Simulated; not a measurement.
Consider ZrS₂ in the fluorite structure (space group Fm-3m, No. 225; a = 6.256 Å; a hypothetical phase, not in the database extracts checked). Axes: x, y, z lie along the cube axes.

The values are results of r2SCAN, no spin-orbit coupling, not measurements.

Before the change:

The band gap comes out as 0.13 eV and the pressure is 0.0 GPa. The shortest interatomic distance is 2.709 Å.

It is then changed as follows: biaxial strain +0.81 %, plane normal [001], relaxed out of plane (Cartesian); in-plane vectors clamped, the third vector and the atoms free.

### Question
Predict the new band gap, pressure, energy relative to the base and shortest interatomic distance.

### Answer
The band gap becomes zero (base: 0.13 eV); the pressure (mean of the normal stresses, compression positive) goes from zero to -1.4 GPa; the energy goes up by 2.2 meV/atom; the shortest interatomic distance goes up by 0.012 Å to 2.721 Å.

Whether these cells are dynamically stable was not tested. All final runs are without spin polarisation. Gaps under 0.05 eV, about the width of the smearing, are given as zero. A zero or small gap of ZrS2 can be the functional's error rather than a property of the material.
